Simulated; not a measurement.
zinc blende GaP, (001) cell, strained to Si +3.0% (held in plane at the lattice of Si strained by +3 %): strain +2.35 and +2.35 % in plane, -2.01 % along the normal after relaxing.

```yaml
crystal:
  lattice:
    - [3.98511, 0.00000, 0.00000]
    - [0.00000, 3.98511, 0.00000]
    - [0.00000, 0.00000, 5.39557]
  atoms:
    - { symbol: Ga, position: [0.00000, 0.00000, 0.00000] }
    - { symbol: P, position: [0.50000, 0.00000, 0.25000] }
    - { symbol: Ga, position: [0.50000, 0.50000, 0.50000] }
    - { symbol: P, position: [0.00000, 0.50000, 0.75000] }
```

Levels used, each named beside its values: PBE (plane waves to 420 eV, PAW); r2SCAN (plane waves to 500 eV, PAW); PBE with spin-orbit coupling (plane waves to 420 eV, PAW); HSE06 (plane waves to 420 eV, PAW); HSE06 with spin-orbit coupling (plane waves to 420 eV, PAW). Geometries and values that name no level are of the first. Values not marked SOC have no spin–orbit coupling; PBE gaps are too small against experiment. Its k-point mesh 8×8×6, Fermi–Dirac width 0.01 eV. HSE06 ran on meshes of its own (5×5×4, 4×4×3); its edges and gaps are taken over the mesh and over extra points off it, mostly where PBE has its edges.

All levels ran on one geometry.

```csv
level,mesh,gap (eV),valence edge over the mean potential (eV),conduction edge (eV)
PBE,8×8×6,1.21,3.28,4.48
r2SCAN,8×8×6,1.51,3.10,4.61
HSE06,5×5×4,?,?,?
PBE+SOC,8×8×6,1.20,3.28,4.48
HSE06+SOC,4×4×3,?,?,?
```

**Question.** What belongs in the gaps?

**Answer.** 
- HSE06, gap (eV): 1.99
- HSE06, valence edge over the mean potential (eV): 2.86
- HSE06, conduction edge (eV): 4.85
- HSE06+SOC, gap (eV): 2.06
- HSE06+SOC, valence edge over the mean potential (eV): 2.88
- HSE06+SOC, conduction edge (eV): 4.93
